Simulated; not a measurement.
Cell and atoms of amorphous Si₃₀N₄₀Mo: The frame is taken from the quench, at a set temperature of 300 K (mean kinetic temperature of the stretch 326 K), run with the CHGNet potential and a short-range wall. N atoms were pushed apart under 1.9 Å during the dynamics, to hinder bonds among them. The volume is set by the preparation, not predicted. It is a model cell: composition and starting density were chosen by hand, and all elements were melted together. Formal charges leave 6 electrons over. Levels lie close to the Fermi energy in this frame, and no moments were tried. The stretch lasted under a few ps.

```yaml
crystal:
  lattice:
    - [9.30514, 0.00000, 0.00000]
    - [0.00000, 9.30514, 0.00000]
    - [0.00000, 0.00000, 9.30514]
  atoms:
    - { symbol: Si, position: [0.69044, 0.70787, 0.61461] }
    - { symbol: Si, position: [0.16804, 0.52449, 0.95864] }
    - { symbol: Si, position: [0.10180, 0.86388, 0.30570] }
    - { symbol: Si, position: [0.67105, 0.49795, 0.11087] }
    - { symbol: Si, position: [0.67275, 0.93536, 0.35537] }
    - { symbol: Si, position: [0.33898, 0.26750, 0.40757] }
    - { symbol: Si, position: [0.57623, 0.39424, 0.64777] }
    - { symbol: Si, position: [0.31223, 0.06597, 0.18319] }
    - { symbol: Si, position: [0.10994, 0.08068, 0.53636] }
    - { symbol: Si, position: [0.41776, 0.80660, 0.37687] }
    - { symbol: Si, position: [0.40502, 0.00569, 0.94398] }
    - { symbol: Si, position: [0.52721, 0.49275, 0.40009] }
    - { symbol: Si, position: [0.75740, 0.86631, 0.81248] }
    - { symbol: Si, position: [0.23939, 0.56013, 0.26932] }
    - { symbol: Si, position: [0.88072, 0.60122, 0.93218] }
    - { symbol: Si, position: [0.93966, 0.86349, 0.58122] }
    - { symbol: Si, position: [0.11485, 0.15896, 0.92167] }
    - { symbol: Si, position: [0.21911, 0.65353, 0.65243] }
    - { symbol: Si, position: [0.39680, 0.64925, 0.98350] }
    - { symbol: Si, position: [0.59557, 0.21786, 0.17853] }
    - { symbol: Si, position: [0.85015, 0.01702, 0.10471] }
    - { symbol: Si, position: [0.60145, 0.79350, 0.07012] }
    - { symbol: Si, position: [0.57178, 0.25954, 0.88787] }
    - { symbol: Si, position: [0.45427, 0.90307, 0.63169] }
    - { symbol: Si, position: [0.93357, 0.56394, 0.67683] }
    - { symbol: Si, position: [0.30210, 0.17158, 0.69401] }
    - { symbol: Si, position: [0.27930, 0.38858, 0.77258] }
    - { symbol: Si, position: [0.08302, 0.38641, 0.48903] }
    - { symbol: Si, position: [0.84557, 0.30402, 0.91039] }
    - { symbol: Si, position: [0.96623, 0.70948, 0.14635] }
    - { symbol: N, position: [0.46189, 0.37624, 0.79347] }
    - { symbol: N, position: [0.95968, 0.89363, 0.18737] }
    - { symbol: N, position: [0.40153, 0.03298, 0.75866] }
    - { symbol: N, position: [0.52589, 0.94607, 0.46364] }
    - { symbol: N, position: [0.90894, 0.44534, 0.54430] }
    - { symbol: N, position: [0.27940, 0.90888, 0.27226] }
    - { symbol: N, position: [0.20013, 0.38643, 0.34720] }
    - { symbol: N, position: [0.17872, 0.33414, 0.93084] }
    - { symbol: N, position: [0.73157, 0.08422, 0.24617] }
    - { symbol: N, position: [0.29100, 0.59296, 0.82612] }
    - { symbol: N, position: [0.61754, 0.40588, 0.26005] }
    - { symbol: N, position: [0.04647, 0.71302, 0.65157] }
    - { symbol: N, position: [0.93441, 0.15480, 0.99247] }
    - { symbol: N, position: [0.94559, 0.44495, 0.84352] }
    - { symbol: N, position: [0.69420, 0.34130, 0.01796] }
    - { symbol: N, position: [0.12528, 0.12170, 0.73924] }
    - { symbol: N, position: [0.61954, 0.55250, 0.55536] }
    - { symbol: N, position: [0.86916, 0.96909, 0.71584] }
    - { symbol: N, position: [0.57782, 0.62014, 0.01720] }
    - { symbol: N, position: [0.33788, 0.77776, 0.56903] }
    - { symbol: N, position: [0.74077, 0.90002, 0.99487] }
    - { symbol: N, position: [0.80418, 0.67077, 0.77254] }
    - { symbol: N, position: [0.47705, 0.34177, 0.49756] }
    - { symbol: N, position: [0.39626, 0.61975, 0.34384] }
    - { symbol: N, position: [0.43187, 0.84075, 0.00687] }
    - { symbol: N, position: [0.59013, 0.80875, 0.25440] }
    - { symbol: N, position: [0.79284, 0.80092, 0.48131] }
    - { symbol: N, position: [0.06771, 0.92476, 0.46952] }
    - { symbol: N, position: [0.52450, 0.13188, 0.00905] }
    - { symbol: N, position: [0.09248, 0.67419, 0.28813] }
    - { symbol: N, position: [0.00617, 0.21673, 0.48215] }
    - { symbol: N, position: [0.28830, 0.13000, 0.50968] }
    - { symbol: N, position: [0.28223, 0.54149, 0.09497] }
    - { symbol: N, position: [0.58969, 0.81722, 0.72622] }
    - { symbol: N, position: [0.21032, 0.46996, 0.61397] }
    - { symbol: N, position: [0.23263, 0.05428, 0.00871] }
    - { symbol: N, position: [0.42433, 0.18814, 0.25726] }
    - { symbol: N, position: [0.05013, 0.68018, 0.97046] }
    - { symbol: N, position: [0.82875, 0.59232, 0.11157] }
    - { symbol: N, position: [0.70354, 0.27213, 0.75026] }
    - { symbol: Mo, position: [0.89384, 0.21939, 0.65964] }
```

All values below come from PBE, scalar-relativistic without spin-orbit coupling (plane waves to 420 eV, PAW). Sampling: the zone centre alone; Fermi-Dirac width 0.02 eV; no spin polarisation. One k-point is coarse where levels lie close to the Fermi energy, as here: forces can move by some tenths of an eV/Å on a denser mesh.

Question: What static pressure (without the ions' kinetic part) does the frame have on this sampling and cutoff?

Answer: 4.95 GPa

Question: Which atoms bear the largest forces, and how large is the r.m.s. force component?

Answer: N44 (3.24 eV/Å along [-0.50, 0.81, 0.31]), N31 (3.10 eV/Å along [0.90, 0.14, 0.41]), Si9 (3.07 eV/Å along [0.53, 0.73, 0.42]), N66 (2.94 eV/Å along [0.63, -0.20, 0.75]), Si2 (2.91 eV/Å along [-0.99, -0.11, 0.03]), Si22 (2.89 eV/Å along [0.04, 0.71, 0.70]), N46 (2.84 eV/Å along [-0.69, -0.44, -0.58]), N63 (2.76 eV/Å along [0.75, 0.60, -0.28]). The r.m.s. component is 1.01 eV/Å.
